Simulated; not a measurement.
Starting structure for a constructed model of the (100) surface of fcc Cu, a layer of Zn in place of the second plane (bottom of the slab: a bare face, its two planes held).

```xyz
6
Lattice="2.5668 0.0000 0.0000 0.0000 2.5668 0.0000 0.0000 0.0000 25.0000" Properties=species:S:1:pos:R:3 pbc="T T T"
Cu     1.2834     1.2834     8.0225
Cu     0.0000     0.0000     9.8375
Cu     1.2834     1.2834    11.6525
Cu     0.0000     0.0000    13.4675
Zn     1.2834     1.2834    15.2225
Cu     0.0000     0.0000    16.9775
```

These are PBE (plane waves to 420 eV, PAW) values and carry that method's errors.

Set-up: 6 atoms, 9.0 Å thick at the start (thin: gaps and levels are the slab's own); mesh 15x15x1; 0.1 eV smearing; dipole correction on; 2 atoms held, the rest relaxed; start symmetry kept, larger cells not searched; no spin, no spin-orbit, no U. Held atoms (counted from 1): 1, 2.

Which atoms move most when this structure relaxes, how far, and what energy is gained?

the energy falls by 0.059 eV. It is one candidate, not shown to be the stable structure of the face. Moves over a fifth of the largest (Å, atoms counted from 1):

```json
[
 {"atom": "Cu6", "Δx": "0.00", "Δy": "0.00", "Δz": "0.26"},
 {"atom": "Zn5", "Δx": "0.00", "Δy": "0.00", "Δz": "0.17"}
]
```

Path of the relaxation:

```json
[
 {"step": "1", "E − E_final (eV)": "0.059", "largest force component (eV/Å)": "0.503"},
 {"step": "2", "E − E_final (eV)": "0.023", "largest force component (eV/Å)": "0.306"},
 {"step": "3", "E − E_final (eV)": "0.000", "largest force component (eV/Å)": "0.049"},
 {"step": "4", "E − E_final (eV)": "0.000", "largest force component (eV/Å)": "0.025"},
 {"step": "5", "E − E_final (eV)": "0.000", "largest force component (eV/Å)": "0.001"}
]
```
